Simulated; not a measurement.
A 65-atom cell of H interstitial in diamond, charge 0, off equilibrium (a step of a relaxation). Method: PBE, PAW (plane waves to 420 eV). 2×2×2 shifted k-points, spin-polarised from a moment of 1 μB. The relaxation began from the geometry relaxed at the charge before, with small random moves. Other starts of this defect can end lower.

```
65
Lattice="7.143 0.000 0.000 0.000 7.143 0.000 0.000 0.000 7.143" Properties=species:S:1:pos:R:3 pbc="T T T"
C     -0.017    -0.022    -0.038
C      0.048     1.839     1.830
C      0.938     0.900     0.878
C      0.906     2.684     2.680
C      1.785     0.023     1.788
C      1.818     1.763    -0.033
C      2.694     0.910     2.699
C      2.700     2.671     0.851
C      0.049     0.030     3.616
C      0.006     1.810     5.346
C      0.908     0.906     4.456
C      0.927     2.689     6.226
C      1.796    -0.016     5.321
C      1.784     1.763     3.576
C      2.677     0.899     6.270
C      2.697     2.668     4.463
C      0.035     3.570     0.022
C      0.011     5.366     1.752
C      0.914     4.488     0.896
C      0.915     6.224     2.644
C      1.813     3.569     1.777
C      1.766     5.327    -0.024
C      2.708     4.476     2.696
C      2.680     6.263     0.902
C     -0.007     3.594     3.585
C      0.003     5.374     5.329
C      0.873     4.457     4.457
C      0.933     6.216     6.242
C      1.797     3.560     5.350
C      1.794     5.383     3.550
C      2.689     4.449     6.238
C      2.720     6.260     4.455
C      3.589    -0.031    -0.010
C      3.555     1.792     1.794
C      4.415     0.892     0.846
C      4.459     2.642     2.681
C      5.238    -0.122     1.670
C      5.399     1.755    -0.026
C      6.359     1.005     2.824
C      6.277     2.650     0.870
C      3.560    -0.022     3.587
C      3.585     1.770     5.352
C      4.491     0.847     4.450
C      4.475     2.664     6.242
C      5.363     0.000     5.317
C      5.396     1.796     3.562
C      6.261     0.892     6.210
C      6.281     2.700     4.504
C      3.581     3.558    -0.013
C      3.567     5.327     1.773
C      4.461     4.414     0.902
C      4.447     6.202     2.703
C      5.401     3.573     1.789
C      5.363     5.332    -0.008
C      6.281     4.437     2.647
C      6.237     6.204     0.868
C      3.587     3.564     3.559
C      3.584     5.345     5.344
C      4.474     4.450     4.456
C      4.498     6.223     6.247
C      5.376     3.562     5.351
C      5.384     5.353     3.528
C      6.247     4.458     6.262
C      6.291     6.267     4.463
H     -0.946     0.416     1.883
```

Which atoms (counted from 1) feel the largest forces, and how much energy is released by the end of this relaxation?


| atom | Fx | Fy | Fz | size (eV/Å) |
|---|---|---|---|---|
| C39 | 4.40 | 2.92 | 2.09 | 5.68 |
| C37 | -3.62 | -2.77 | -2.86 | 5.38 |
| C15 | 0.86 | -1.71 | -2.13 | 2.87 |
| C35 | 1.86 | -1.19 | 1.15 | 2.49 |
| C53 | -1.55 | -1.63 | -0.89 | 2.42 |
| C52 | 0.66 | 1.16 | -1.94 | 2.35 |
Relaxation lowers the energy by 2.57 eV.
